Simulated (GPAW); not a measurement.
A self-consistent single point of MgSiSb₂ (I-42d, 8 atoms in the cell) with GPAW.

Level of theory: PBEsol, GPAW PAW datasets PBEsol (made by gpaw-setup) (plane waves; GPAW).

The change in words: lattice scaled by 0.98. Reference geometry:
```xyz
8
Lattice="-3.2222 3.2222 5.9716 3.2222 -3.2222 5.9716 3.2222 3.2222 -5.9716" Properties=species:S:1:pos:R:3 pbc="T T T"
Mg     0.0000     0.0000     0.0000
Mg     0.0000     3.2222     2.9858
Si     0.0000     0.0000     5.9716
Si     3.2222     0.0000     2.9858
Sb    -1.4183     1.6111     7.4645
Sb     1.6111     1.4183     4.4787
Sb     4.6405     1.6111     1.4929
Sb     1.6111     1.8039    -1.4929
```

Reference input (self-consistent single point, DFT PBEsol, plane waves, GPAW PAW datasets PBEsol (made by gpaw-setup)): mode = pw; ecut = 850 eV; xc = PBEsol; kpts = 3 3 3; mesh shift (steps) = 0 0 0; occupations.name = fermi-dirac; occupations.width = 0 eV; nbands = -8; convergence.density = 1e-05 e/electron; convergence.bands = -6; symmetry.symmorphic = false; symmetry.tolerance = 0.0005. This run's input differs from it in these lines:

```diff
@@ -5,5 +5,5 @@
 atoms = Atoms(['Mg', 'Mg', 'Si', 'Si', 'Sb', 'Sb', 'Sb', 'Sb'],
-              cell=[[-3.222200, 3.222200, 5.971605],
-                    [3.222200, -3.222200, 5.971605],
-                    [3.222200, 3.222200, -5.971605]],
+              cell=[[-3.157756, 3.157756, 5.852173],
+                    [3.157756, -3.157756, 5.852173],
+                    [3.157756, 3.157756, -5.852173]],
               scaled_positions=[[0.000000, 0.000000, 0.000000],
```

The program printed (abridged):

```
     iter     time        total  log10-change:
                         energy   eigst   dens
iter:   1 --:--:--   -34.635609   +0.75
iter:   2 --:--:--   -34.889428   +0.04  -1.35
iter:   3 --:--:--   -34.858851   -0.64  -1.35
iter:   4 --:--:--   -34.723717   -0.97  -1.40
iter:   5 --:--:--   -34.708018   -1.92  -2.04
iter:   6 --:--:--   -34.672637   -2.09  -2.08
iter:   7 --:--:--   -34.672908c  -2.43  -2.41
iter:   8 --:--:--   -34.667096c  -3.32  -2.35
iter:   9 --:--:--   -34.665548c  -3.26  -2.74
iter:  10 --:--:--   -34.664247c  -4.47  -3.05
iter:  11 --:--:--   -34.664003c  -4.68  -3.19
   [... lines left out ...]
iter:  21 --:--:--   -34.663991c  -7.18  -4.48
iter:  22 --:--:--   -34.663990c  -7.14  -4.43
iter:  23 --:--:--   -34.663990c  -7.69c -4.43
iter:  24 --:--:--   -34.663990c  -7.55c -4.44
iter:  25 --:--:--   -34.663990c  -7.56c -4.41
iter:  26 --:--:--   -34.663990c  -7.47c -4.59
iter:  27 --:--:--   -34.663990c  -7.51c -4.54
iter:  28 --:--:--   -34.663990c  -8.37c -4.63
iter:  29 --:--:--   -34.663990c  -7.80c -4.67
iter:  30 --:--:--   -34.663990c  -8.25c -4.78
iter:  31 --:--:--   -34.663990c  -8.39c -4.82
iter:  32 --:--:--   -34.663990c  -8.75c -4.93
iter:  33 --:--:--   -34.663990c  -8.10c -5.00c
Converged after 33 iterations.

Dipole moment: (-2.536040, 2.536040, 0.000000) |e|*Ang

Energy contributions relative to reference atoms: (reference = -731437.897931)

Kinetic:        +12.074992
Potential:      -10.332175
External:        +0.000000
XC:             -37.021739
Entropy (-ST):   +0.000000
Local:           +0.614932
SIC:             +0.000000
--------------------------
Free energy:    -34.663990
Extrapolated:   -34.663990

Showing only first 2 kpts
 Kpt  Band  Eigenvalues  Occupancy
  0    42      3.98765    2.00000
  0    43      4.20586    2.00000
  0    44      5.07545    0.00000
  0    45      5.35038    0.00000

  1    42      3.32222    2.00000
  1    43      3.71050    2.00000
  1    44      5.65437    0.00000
  1    45      5.80851    0.00000

Fermi level: 4.64065

Gap: 0.870 eV
Transition (v -> c):
   [... lines left out ...]
  2 Si    0.00000    0.00000    0.00000
  3 Si    0.00000    0.00000    0.00000
  4 Sb    0.01025    0.00000    0.00000
  5 Sb   -0.00000   -0.01025    0.00000
  6 Sb   -0.01025    0.00000    0.00000
  7 Sb    0.00000    0.01025    0.00000

Stress tensor:
    -0.007238    -0.000000    -0.000000
    -0.000000    -0.007238    -0.000000
    -0.000000    -0.000000    -0.004762
Stress (GPa, Voigt): [-1.1597 -1.1597 -0.763  -0.     -0.     -0.    ]
```

The run converged in 33 iterations. GPAW prints stress with tension positive. Against the reference run the free energy falls by 5.3 meV/atom, the pressure goes from -1.81 to 1.03 GPa, the largest force goes from 0.119 to 0.010 eV/Å and the gap on the mesh goes from 0.763 to 0.870 eV. The full log also holds: “site-packages/gpaw/utilities/gpts.py:44: UserWarning: Initial realspace grid (56,56,50) inconsistent with symmetries.”.

The starting cell comes from a database of computed structures (which also holds hypothetical and non-ambient phases and stackings), without a prior relaxation at this level. For this run, on top of that: lattice scaled by 0.98. Spin-orbit coupling is off.

Cost on one core of a shared machine: roughly 5 min.
